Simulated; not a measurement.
**TlBr under load (space group Cmmm): band-edge transport data**

Input:

```
CELL_PARAMETERS angstrom
      4.09656     0.27383     0.00000
      0.27383     4.09656     0.00000
      0.00000     0.00000     3.96333
ATOMIC_POSITIONS crystal
  Tl 0.00000 0.00000 0.00000
  Br 0.50000 0.50000 0.50000
```

The numbers are results of r2SCAN+D4 with spin-orbit coupling, rigid bands (plane waves, PAW), not measurements. Condition of this run: uniaxial stress along [110] of -2 GPa (compression positive) (the target of the relaxation). Geometry: cell and atoms relaxed with r2SCAN+d4, then loaded as said.

```
Item                                                                    Value
--------------------------------------------  -------------------------------
band gap                                                              1.58 eV
electron conductivity mass (300 K, dilute)    0.36 (x), 0.36 (y), 0.33 (z) mₑ
hole conductivity mass (300 K, dilute)        0.42 (x), 0.42 (y), 0.58 (z) mₑ
effective density of states N_c (300 K)                           5.1e18 cm⁻³
effective density of states N_v (300 K)                           2.3e19 cm⁻³
density-of-states mass, electrons                                     0.35 mₑ
density-of-states mass, holes                                         0.95 mₑ
Seebeck coefficient, n-type 1e19 cm⁻³, 300 K                        -169 μV/K
Seebeck coefficient, p-type 1e19 cm⁻³, 300 K                         290 μV/K
```

Rigid bands; masses and Seebeck coefficients take one relaxation time τ for all states and one kind of carrier; polarons and phonon drag are left out. Geometry: cell and atoms relaxed with r2SCAN+D4.
